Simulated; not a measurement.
## InAs: strain along the normal

InAs (zinc blende, F-43m, 27.353 Å³/atom at rest) under an equal strain ε in the (111) plane with the normal axis free, as in a coherent film. LDA in a plane-wave DFT program (PAW, default set), 420 eV, 10×10×10 Γ-centred mesh, Fermi-Dirac smearing 0.05 eV; ions are relaxed within the symmetry of each cell.

Here s stands for strain and y for normal strain.

| strain (%) | normal strain (%) |
|---|---|
| -1.25 | 0.81 |
| -0.83 | 0.53 |
| -0.42 | 0.27 |
| 0.00 | 0.00 |
| 0.42 | -0.27 |
| 0.83 | -0.53 |
| 1.25 | -0.79 |
| 2.50 | ? |

Problem. Using a straight line, estimate the missing y at s = 2.50 from the other rows, showing the fit.

Solution. Means: s 0, y 0.003. About the means, the sum of products is -3.1066 and the sum of squares of s is 4.8556; the slope is their ratio. Least squares gives y = 0.003 - 0.6398·s. Residuals (row less fit): 0.007, -0.004, -0.002, -0.003, -0.004, -0.002, 0.007; standard error 0.005 (degrees of freedom: 5). The slope, -0.64 ± 0.00, is the elastic response of the normal axis. At the withheld row, y = 0.003 - 0.6398 × 2.50 = -1.597%. The calculation gives -1.53%, 0.067% above the prediction (2.9 % of the range of y in the table). The row lies outside the fitted rows, so this is an extrapolation. The residuals are small but not random: positive at both ends and negative between, the mark of a slight upward curvature.

One order more, fitted to all 13 runs of the series, follows each within 0.01, so the miss is the next term of a smooth law. This level leaves no gap over 0.05 eV at strain -1.25, -0.83, -0.42, 0.00, 0.42, 0.83, 1.25, 2.50, where the mesh may be coarse. Rows are the converged runs of the series near zero and its far end; series whose fitted rows scatter by over a few per cent of the range, as at a crossing or softening among them, aren't shown in this form. Most that stay on the fit to the last digits aren't either.
